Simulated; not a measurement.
# Point defects in CdS

Base system: a 24-atom supercell of CdS in the wurtzite structure (space group P6_3mc, No. 186; a = 4.123 Å, c = 6.711 Å) at its relaxed geometry.

One neutral defect a cell, atoms relaxed at fixed cell.

All numbers come from plane-wave PAW DFT at the PBEsol level (unnamed code 420 eV), no spin-orbit coupling.

| change | total moment of the cell | largest displacement of a host atom from its site in the perfect cell | gap of the supercell | pressure |
|---|---|---|---|---|
| perfect supercell | – | – | 1.09 eV | 0.0 GPa |
| H interstitial (started 2.29 Å from the nearest host atom) | 1.0 μB | 0.16 Å | 0.24 eV | 0.2 GPa |
| S interstitial (started 2.29 Å from the nearest host atom) | 0.0 μB | 1.12 Å | 0.65 eV | 2.4 GPa |
| S on a Cd site (antisite), started on the ideal site | 0.0 μB | 1.14 Å | 0.97 eV | -0.3 GPa |

In so small a cell the defect repeats every few ångströms: this is an ordered compound, not a dilute defect. The antisite started on the ideal Cd site, but the supercell's shape leaves that site no symmetry, and the S atom relaxed off it; the interstitials started slightly shaken. Each defect was relaxed from one start only, so lower-energy positions may exist. Starting moments died away, wholly or in part, for S interstitial (started 2.29 Å from the nearest host atom) and S on a Cd site (antisite); another magnetic solution may exist. The gap with the H interstitial, the only magnetic case here, joins edges of opposite spin (a spin-flip gap).
